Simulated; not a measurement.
Strongest site found for several adsorbates on rock-salt TiC (100) (C + Ti on top).

Calculation: PBE (plane waves to 420 eV, PAW).

Counted are starts at which the adsorbate stayed whole and on top. Thin slabs; no dispersion, zero-point or thermal terms; negative values mean binding.

| adsorbate, area an adsorbate | reference | bonded to | E_ads (eV) | shortest bond to the host (Å) |
|---|---|---|---|---|
| F, 19 Å² | ½ F2(g) | Ti | -2.68 | 1.78 |
| H, 38 Å² | ½ H2(g) | C | -0.47 | 1.12 |
| F, 38 Å² | ½ F2(g) | Ti | -2.83 | 1.81 |
| Li, 9 Å² | an atom of bcc Li | C + 4 Ti | -0.28 | 2.07 |
| Cl, 9 Å² | ½ Cl2(g) | Ti | -0.36 | [?] |
| Cl, 38 Å² | ½ Cl2(g) | Ti | -0.90 | 2.30 |
| H, 9 Å² | ½ H2(g) | C + Ti | -0.14 | [?] |
| N, 38 Å² | ½ N2(g) | C + 3 Ti | -0.01 | [?] |
| F, 9 Å² | ½ F2(g) | Ti | [?] | 1.76 |

### Question
Fill in the missing entries.

### Answer

- Cl, 9 Å², shortest bond to the host (Å): 2.32
- H, 9 Å², shortest bond to the host (Å): 1.13
- N, 38 Å², shortest bond to the host (Å): 1.23
- F, 9 Å², E_ads (eV): -2.40
